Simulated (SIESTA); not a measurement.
## A self-consistent single point of Mn₃Ge (Fm-3m, 4 atoms in the cell) with SIESTA

Method: LDA PW92, numerical atomic orbitals DZP, PseudoDojo LDA standard norm-conserving potentials (rewritten from UPF to PSML) (SIESTA).

The input file:

```
# files in the folder: Mn.psml Ge.psml (PseudoDojo LDA standard)
SystemName  Mn3Ge
SystemLabel siesta

NumberOfAtoms                4
NumberOfSpecies              2
%block ChemicalSpeciesLabel
  1 25 Mn
  2 32 Ge
%endblock ChemicalSpeciesLabel
LatticeConstant              1.0 Ang
%block LatticeVectors
     0.000000000    2.882435000    2.882435000
     2.882435000    0.000000000    2.882435000
     2.882435000    2.882435000    0.000000000
%endblock LatticeVectors
AtomicCoordinatesFormat      ScaledCartesian
%block AtomicCoordinatesAndAtomicSpecies
     1.441217500    1.441217500    1.441217500  1
     4.323652500    4.323652500    4.323652500  1
     2.882435000    2.882435000    2.882435000  1
     0.000000000    0.000000000    0.000000000  2
%endblock AtomicCoordinatesAndAtomicSpecies

XC.functional                LDA
XC.authors                   PW92
PAO.BasisSize                DZP
PAO.EnergyShift              0.005 Ry
MeshCutoff                   350 Ry
%block kgrid.MonkhorstPack
    7   0   0  0.0
    0   7   0  0.0
    0   0   7  0.0
%endblock kgrid.MonkhorstPack
OccupationFunction           FD
ElectronicTemperature        0.1 eV
Spin                         polarized
%block DM.InitSpin
  1 +4.00
  2 +4.00
  3 +4.00
  4 +0.00
%endblock DM.InitSpin

MaxSCFIterations             150
SCF.Mixer.Method             Broyden
SCF.Mixer.Weight             0.1
SCF.Mixer.History            8
SCF.DM.Tolerance             1.0E-04
Diag.ParallelOverK           true
WriteForces                  true
Charge.Mulliken              end
```

Output, abridged:

```
reinit: Reading from file input.fdf

reinit: System Name: Mn3Ge
reinit: System Label: siesta

NOTE on units for spin output:
{S} is the spin magnetic moment, in units of the Bohr magneton,
assuming a g-factor for the electron spin of exactly 2.
The spin magnetic moment is then numerically equal to the charge inbalance,
in units of electrons, between the spin-up and -down channels.

coor:   Atomic-coordinates input format  =     Cartesian coordinates
coor:                                          (in units of alat)

siesta: Atomic coordinates (Bohr) and species
siesta:      2.72351   2.72351   2.72351  1        1
siesta:      8.17052   8.17052   8.17052  1        2
siesta:      5.44701   5.44701   5.44701  1        3
siesta:      0.00000   0.00000   0.00000  2        4

siesta: System type = bulk

initatomlists: Number of atoms, orbitals, and projectors:      4    75    72

siesta: ******************** Simulation parameters ****************************
redata: Spin configuration                          = collinear
redata: Time-Reversal Symmetry                      = T
redata: Number of Atomic Species                    =        2
redata: Mesh Cutoff                                 =   350.0000 Ry
redata: Net charge of the system                    =     0.0000 |e|
redata: Min. number of SCF Iter                     =        0
redata: Max. number of SCF Iter                     =      150
redata: SCF convergence failure will abort job
redata: SCF mix quantity                            = Hamiltonian
redata: Mix DM or H after convergence               =   F
redata: Recompute H after scf cycle                 =   F
redata: Mix DM in first SCF step                    =   T
redata: No kicks to SCF
redata: DM Mixing Weight for Kicks                  =     0.5000
redata: Require Harris convergence for SCF          =   F
redata: Harris energy tolerance for SCF             =     0.000100 eV
   [... lines left out ...]
diag: Used triangular part                          = Lower
diag: Absolute tolerance                            =  0.100E-15
diag: Orthogonalization factor                      =  0.100E-05
diag: Memory factor                                 =  1.0000

superc: Internal auxiliary supercell:     7 x     7 x     7  =     343
superc: Number of atoms, orbitals, and projectors:   1372  25725  24696

                        Single-point calculation

superc: Internal auxiliary supercell:     7 x     7 x     7  =     343
superc: Number of atoms, orbitals, and projectors:   1372  25725  24696

outcell: Unit cell vectors (Ang):
        0.000000    2.882435    2.882435
        2.882435    0.000000    2.882435
        2.882435    2.882435    0.000000

outcell: Cell vector modules (Ang)   :    4.076379    4.076379    4.076379
outcell: Cell angles (23,13,12) (deg):     60.0000     60.0000     60.0000
outcell: Cell volume (Ang**3)        :     47.8970
new_DM -- step:     1
Initializing Density Matrix...

Attempting to read DM from file... Failed...
DM filled with atomic data (user-defined):

InitMesh: MESH = 40 x 40 x 40 = 64000
InitMesh: Mesh cutoff (required, used) =   350.000   399.176 Ry

stepf: Fermi-Dirac step function
        iscf     Eharris(eV)        E_KS(eV)     FreeEng(eV)     dDmax    Ef(eV) dHmax(eV)
   scf:    1   -11263.925844   -11302.209555   -11302.356154  0.670966 -3.966551 10.612210
     spin moment: {S} , |S| = {        0.0        0.0    7.45653 }     7.45653
   scf:    2   -11306.687254   -11305.210917   -11305.365203  0.167265 -4.416141  7.677762
     spin moment: {S} , |S| = {        0.0        0.0    7.60071 }     7.60071
   scf:    3   -11307.212176   -11306.562644   -11306.701346  0.089343 -4.815541  4.266523
     spin moment: {S} , |S| = {        0.0        0.0    7.61215 }     7.61215
   scf:    4   -11307.512064   -11307.276575   -11307.414974  0.117932 -5.269983  2.051463
     spin moment: {S} , |S| = {        0.0        0.0    7.52435 }     7.52435
   scf:    5   -11307.833831   -11307.545091   -11307.718785  0.104584 -5.331314  0.659695
     spin moment: {S} , |S| = {        0.0        0.0    6.67046 }     6.67046
   scf:    6   -11307.580094   -11307.569277   -11307.748158  0.011568 -5.374377  0.565335
   [... lines left out ...]
   scf:   31   -11308.441242   -11308.441277   -11308.552513  0.000097 -5.451263  0.005403
     spin moment: {S} , |S| = {        0.0        0.0    1.08257 }     1.08257
   scf:   32   -11308.442869   -11308.442057   -11308.552517  0.001225 -5.447462  0.002463
     spin moment: {S} , |S| = {        0.0        0.0    1.07788 }     1.07788
   scf:   33   -11308.441585   -11308.441820   -11308.552521  0.000294 -5.448558  0.002150
     spin moment: {S} , |S| = {        0.0        0.0    1.07934 }     1.07934
   scf:   34   -11308.441841   -11308.441830   -11308.552521  0.000075 -5.448445  0.001415
     spin moment: {S} , |S| = {        0.0        0.0    1.07928 }     1.07928
   scf:   35   -11308.441750   -11308.441790   -11308.552522  0.000066 -5.448599  0.001155
     spin moment: {S} , |S| = {        0.0        0.0    1.07951 }     1.07951
   scf:   36   -11308.441825   -11308.441808   -11308.552522  0.000035 -5.448484  0.000901
     spin moment: {S} , |S| = {        0.0        0.0    1.07940 }     1.07940
SCF Convergence by DM+H criterion
max |DM_out - DM_in|         :     0.0000354862
max |H_out - H_in|      (eV) :     0.0009011529
SCF cycle converged after 36 iterations

Using DM_out to compute the final energy and forces

siesta: E_KS(eV) =           -11308.4418

siesta: E_KS - E_eggbox =    -11308.4418

siesta: Atomic forces (eV/Ang):
     1    0.000000    0.000000    0.000000
     2   -0.000000   -0.000000   -0.000000
     3   -0.000000    0.000000    0.000000
     4   -0.000000   -0.000000    0.000000
   Tot   -0.000000    0.000000    0.000000
   Max    0.000000
   Res    0.000000    sqrt( Sum f_i^2 / 3N )
   Max    0.000000    constrained

Stress tensor Voigt[x,y,z,yz,xz,xy] (kbar):      169.53      169.53      169.53        0.00        0.00        0.00
(Free)E + p*V (eV/cell)   -11313.6206
Target enthalpy (eV/cell)   -11308.5525

siesta: Program's energy decomposition (eV):
siesta: Ebs     =     -1969.024710
siesta: Eions   =     14442.215632
siesta: Ena     =      1239.409435
siesta: Ekin    =      5759.931623
siesta: Enl     =     -1876.970999
siesta: Eso     =         0.000000
siesta: Edftu   =         0.000000
siesta: DEna    =        74.981509
siesta: DUscf   =         1.509733
siesta: DUext   =         0.000000
siesta: Ex      =     -1908.251699
siesta: Ec      =      -156.835777
siesta: Exc     =     -2065.087476
siesta: Eharris =    -11308.441825
siesta: Etot    =    -11308.441808
siesta: FreeEng =    -11308.552522

siesta: Stress tensor (static) (eV/Ang**3):
siesta:     0.105813    0.000000    0.000000
siesta:     0.000000    0.105813    0.000000
siesta:     0.000000    0.000000    0.105813

siesta: Cell volume =         47.897028 Ang**3

siesta: Pressure (static):
siesta:                Solid            Molecule  Units
siesta:          -0.00115245         -0.00115245  Ry/Bohr**3
siesta:          -0.10581289         -0.10581289  eV/Ang**3
siesta:        -169.53094053       -169.53094052  kBar

mulliken: Atomic and Orbital Populations:

   [... lines left out ...]

mulliken: Spin DOWN

Species: Mn
Atom  Qatom  Qorb
               3s      4s      4s      3py     3pz     3px     4py     4pz
               4px     3dxy    3dyz    3dz2    3dxz    3dx2-y2 3dxy    3dyz
               3dz2    3dxz    3dx2-y2
   1  7.713   0.941   0.000   0.020   0.993   0.993   0.993   0.151   0.151
              0.151   0.856   0.856   0.594   0.856   0.594  -0.100  -0.100

             -0.068  -0.100  -0.068
   2  7.713   0.941   0.000   0.020   0.993   0.993   0.993   0.151   0.151
              0.151   0.856   0.856   0.594   0.856   0.594  -0.100  -0.100

             -0.068  -0.100  -0.068
   3  5.765   0.923   0.221  -0.085   0.995   0.995   0.995   0.096   0.096
              0.096   0.460   0.460   0.150   0.460   0.150  -0.064  -0.064

             -0.027  -0.064  -0.027

Species: Ge
Atom  Qatom  Qorb
               4s      4s      4py     4pz     4px     4py     4pz     4px
               3dxy    3dyz    3dz2    3dxz    3dx2-y2 4dxy    4dyz    4dz2
               4dxz    4dx2-y2
   4  7.769   0.478   0.129   0.484   0.484   0.484   0.028   0.028   0.028
              1.001   1.001   1.006   1.001   1.006   0.112   0.112   0.137

              0.112   0.137

mulliken: Qtot =       28.960

Mulliken Atomic Populations:
Atom #   charge [q] valence [e]      Sz [e]  Species
     1     0.478513   14.521487   -0.904234  Mn
     2     0.478511   14.521489   -0.904399  Mn
     3     0.602787   14.397213    2.867158  Mn
     4    -1.559811   15.559811    0.020877  Ge
 Total     0.000000                1.079402
```

The run converged in 36 iterations.

The starting cell comes from a database of computed structures (which also holds hypothetical and non-ambient phases and stackings), without a prior relaxation at this level. The magnetic order is the one reached from the typed start; others were not searched systematically. Values carry the incompleteness of an atom-centred basis. With a pressure of about -17 GPa the cell is away from its equilibrium volume at this level.

Cost on one core of a shared machine: roughly 3 min.
